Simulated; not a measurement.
System: SiS₂ (I-42d, No. 122, 6 atoms in the cell; start COD 1528804; the formula has other measured phases). Method: LDA (plane waves, PAW).

Settings: plane-wave cutoff 520 eV, 10×10×10 k mesh, Fermi–Dirac smearing 0.01 eV, scalar-relativistic PAW data made under PBE.

Cell (relaxed at this level):

```yaml
crystal:
  lattice:
    - [-2.68581, 2.68581, 4.30921]
    - [2.68581, -2.68581, 4.30921]
    - [2.68581, 2.68581, -4.30921]
  atoms:
    - { symbol: S, position: [0.37500, 0.35805, 0.48305] }
    - { symbol: S, position: [0.64195, 0.12500, 0.01695] }
    - { symbol: S, position: [0.87500, 0.89195, 0.51695] }
    - { symbol: S, position: [0.10805, 0.62500, 0.98305] }
    - { symbol: Si, position: [0.00000, 0.00000, 0.00000] }
    - { symbol: Si, position: [0.75000, 0.25000, 0.50000] }
```

What does this level give for the band gap and bulk modulus B0?


band gap: 2.63 eV (on the SCF k mesh)
bulk modulus B0: 28.5 GPa

Note: the relaxation could not lower the start's symmetry, so the cell can be a saddle point above a distorted one; the bulk modulus is −V dP/dV from two relaxed cells at ±2 % in volume.

Static lattice: no zero-point or thermal effects.

The result took about 5 core-minutes (a rough figure).
